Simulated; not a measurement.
```yaml
crystal:
  lattice:
    - [3.50361, 0.00000, 0.00000]
    - [-1.75181, 3.03422, 0.00000]
    - [0.00000, 0.00000, 35.06000]
  atoms:
    - { symbol: Te, position: [0.66667, 0.33333, 0.23200] }
    - { symbol: Mo, position: [0.33333, 0.66667, 0.28380] }
    - { symbol: Te, position: [0.66667, 0.33333, 0.33562] }
    - { symbol: Te, position: [0.66667, 0.33333, 0.44819] }
    - { symbol: Mo, position: [0.00000, 0.00000, 0.49999] }
    - { symbol: Te, position: [0.66667, 0.33333, 0.55178] }
    - { symbol: Te, position: [0.66667, 0.33333, 0.66439] }
    - { symbol: Mo, position: [0.33333, 0.66667, 0.71622] }
    - { symbol: Te, position: [0.66667, 0.33333, 0.76801] }
```

Levels used, each named beside its values: PBE+D3(BJ) (plane waves to 420 eV, PAW); PBE+D3(BJ) with spin-orbit coupling (plane waves to 420 eV, PAW). Geometries and values that name no level are of the first. Values not marked SOC have no spin–orbit coupling; the runs are not spin-polarised. Its k-point mesh 9×9×1, Fermi–Dirac width 0.01 eV. A dipole correction is on.

Q: Name the layers and their stacking, and give its gap.

A: 3 layers of MoTe2, started at antiparallel, shifted by (1/3,2/3) (MoTe2 trigonal-prismatic (1H); facing Te atop Te, which symmetry holds and which is mostly a maximum against sliding).
step of the vacuum level across the stack (top less bottom): 0.00 eV
PBE gap over the mesh and listed points off it: 1.08 eV, indirect (lowest direct gap 1.18 eV)
valence and conduction edges under the vacuum level of the lower face: 4.83 and 3.75 eV
PBE+SOC gap at the same geometry: 0.97 eV
